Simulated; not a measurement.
Pressure series in NbN

Take NbN in the rock salt structure (space group Fm-3m, No. 225; a = 4.412 Å) as the base.

Cell and atoms are relaxed at each pressure.

All numbers come from r2SCAN/PAW, no spin-orbit coupling, earlier PAW set.

Notes on the quantities. enthalpy: H = E + PV relative to the base's energy.

```json
[
 {"case": "base", "shortest interatomic distance": "2.206 Å", "enthalpy": "–", "density": "8.27 g/cm³"},
 {"case": "pressure −2 GPa", "shortest interatomic distance": "2.210 Å", "enthalpy": "-0.13 eV/atom", "density": "8.22 g/cm³"},
 {"case": "pressure −1 GPa", "shortest interatomic distance": "2.208 Å", "enthalpy": "-0.07 eV/atom", "density": "8.25 g/cm³"},
 {"case": "pressure 1.8 GPa", "shortest interatomic distance": "2.202 Å", "enthalpy": "+0.12 eV/atom", "density": "8.32 g/cm³"},
 {"case": "pressure 4.2 GPa", "shortest interatomic distance": "2.197 Å", "enthalpy": "+0.28 eV/atom", "density": "8.38 g/cm³"},
 {"case": "pressure 9 GPa", "shortest interatomic distance": "2.187 Å", "enthalpy": "+0.59 eV/atom", "density": "8.49 g/cm³"},
 {"case": "pressure 18 GPa", "shortest interatomic distance": "2.169 Å", "enthalpy": "+1.17 eV/atom", "density": "8.70 g/cm³"},
 {"case": "pressure 30 GPa", "shortest interatomic distance": "(withheld)", "enthalpy": "+1.93 eV/atom", "density": "(withheld)"},
 {"case": "pressure 45 GPa", "shortest interatomic distance": "2.126 Å", "enthalpy": "+2.84 eV/atom", "density": "9.23 g/cm³"},
 {"case": "pressure 60 GPa", "shortest interatomic distance": "2.107 Å", "enthalpy": "+3.73 eV/atom", "density": "9.49 g/cm³"}
]
```

Fill in the withheld entries from the trend.


- pressure 30 GPa, shortest interatomic distance: 2.149 Å
- pressure 30 GPa, density: 8.95 g/cm³

Load acts through the strain it causes; cell and atoms are relaxed under it. Stability against distortions was not tested. Competing high-pressure phases were not computed. The final runs are not spin-polarised.
